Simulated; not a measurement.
Functionals compared on OH on the 1x1 (100) surface of monoclinic ZrO2 (cut with top plane 2 O), one in a 1x1 cell, started at the site 'top O', in the program (plane waves, PAW). The structure was relaxed with PBE; the other rows are single points on it, each with its references at the same level. Cutoff 420 eV (500 eV for r2SCAN). The points keep PBE's geometry, so the relaxation of a polaron and the settling of charge on one site are left out. HSE06 used the coarser mesh 3x3x1.

Host crystal: monoclinic ZrO2, with a band gap (PBE, scalar-relativistic without spin-orbit coupling).

Model: 26-atom slab, 9.4 Å thick at the start under the adsorbate (thin: gaps and levels are the slab's own), 4x4x1 mesh, Fermi-Dirac 0.01 eV, dipole correction, 12 atoms held, the rest relaxed; no symmetry held; spin-polarised, ending with about 1.0 μB a cell, a value that depends on the mesh; orders that need a larger cell were not tried, no spin-orbit, no U, no dispersion correction. The slab shows no gap over 0.04 eV on its mesh. It is one chosen start, not shown to be the lowest state of the adsorbate. These notes are the PBE run's. r2SCAN: The program's check for a lower electronic state was not made. HSE06: The program's check for a lower electronic state was not made. Adsorption energies are against H2O(g) − ½ H2(g). A negative adsorption energy means that the adsorbate is more stable on the surface than in its reference.

| functional | adsorption energy (eV) |
|---|---|
| PBE | 1.58 |
| RPBE | 1.66 |
| r2SCAN | 1.44 |
| HSE06 | ___ |

Q: Some entries are withheld; supply them.

A: 
- HSE06, adsorption energy (eV): 1.83

The program is an electronic-structure code.
